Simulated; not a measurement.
# Migration barriers: interstitial Ga in zinc-blende GaAs, charge state +1

Defect migration in zinc-blende GaAs: interstitial Ga, charge state +1. Method: PBE, PAW (plane waves to 420 eV).

Settings: 64 host sites, the relaxed PBE lattice, one k-point at (0.250, 0.250, 0.250), smearing 0.05 eV, spin-restricted, no image-charge correction. Energies are static. PBE gaps are too small, and in this host the defect's levels may merge with the bands. The charge state is imposed; whether it is stable for some Fermi level was not computed. Sites that were not tried may lie lower.

Barriers: single points on a 2×2×2 k-point mesh shifted by half a step at the bands' geometries (they differ from the bands' own by up to 0.22 eV, and are uncertain by about as much).

```tsv
Route	Start site over the lowest site run (eV)	Hop (Å)	Forward barrier (eV)	Backward barrier (eV)	Neighbours at the start	Neighbours at the saddle	Saddle order	Forward, on the band's own sampling (eV)
a direct jump of one Ga atom	0.00	2.43	1.09	0.95	3 As at 2.90, 3 As at 2.92; 3 Ga at 2.67, Ga at 2.68 Å	3 As at 2.57; 3 Ga at 2.61 Å	not checked, on a symmetry element	0.87
a direct jump of one Ga atom	0.14	2.50	0.97	1.11	3 As at 2.58, As at 2.65; 3 Ga at 2.94, 3 Ga at 2.98 Å	As at 2.57, As at 2.58, As at 2.59; Ga at 2.58, 2 Ga at 2.65 Å	not checked, on a symmetry element	1.03
```

The two rows are one kind of hop, between the tetrahedral site with four Ga neighbours and the one with four As neighbours, run in opposite directions. By the crystal's symmetry the forward barrier of one should equal the backward barrier of the other. The bands' single k-point breaks this symmetry, so differences between the rows are no sign of two distinct routes.

Paths come from nudged elastic bands with a climbing image.  A band can be held on a symmetry element, so unchecked saddle points there may be too high. A further band (a direct jump of one Ga atom, 4.07 Å) gave 1.15 eV forward on its own sampling, 1.15 eV above the lowest site run, but a shoulder points to a second hump between its images, so it is not taken as a result.
